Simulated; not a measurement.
AlP in the zinc blende type, held in plane at the (110) lattices named and relaxed along the normal at PBE; compressive side. Left out are strains over 5 %, unequal in-plane strains and gaps under 0.1 eV.

Levels used, each named beside its values: PBE (plane waves to 420 eV, PAW); HSE06 (plane waves to 420 eV, PAW). Geometries and values that name no level are of the first. Spin–orbit coupling is left out; PBE gaps are too small against experiment. HSE06 ran on meshes of its own (5×4×5); its edges and gaps are taken over the mesh and over extra points off it, mostly where PBE has its edges.

```tsv
in-plane lattice of	in-plane strain (%)	HSE06 gap (eV)
Si -3 %	-3.640	1.66
Si -2 %	-2.650	1.89
Si -1 %	-1.660	2.09
ZnS	-1.170	withheld
Si	-0.6600	2.24
```

Question: Fit y = a + b x to the rows shown by least squares, with x the second column and y the third, and predict the withheld row.

Answer: The fit gives a = 2.390 and b = 0.195, with a root-mean-square miss of 0.021 on the rows shown. At x = -1.170 it predicts 2.16; the run gives 2.17, a miss of -0.01.
